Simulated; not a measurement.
AlN (zinc blende; a metastable form), cell Al32N32, with the crystal as the starting point [in the run: it stayed crystalline; mean temperature 285 K (target 300 K)]; MD at a mean temperature of 285 K and a mean pressure of -0.1 GPa, 2.4 ps sampled (in preparation the cell's shape was held), k-points: Γ only, no spin polarisation or spin-orbit coupling.

Prepared at the same level. Nuclei are classical, so zero-point motion is missing. On the run's last frame a denser k-mesh moved the forces by 0.011 eV/Å rms, the static pressure by 0.16 GPa and the free energy by -15 meV/atom, which is about how far such values are converged. Warnings of the run: stress scf threshold loose, symmetry auto disabled.

Question: What is the computed first peak of g(N-N); first peak of g(Al-Al) (PBE)?

Answer: 
The first peak of g(N-N) is 3.11 Å, height 13.3 and the first peak of g(Al-Al) is 3.11 Å, height 13.9.
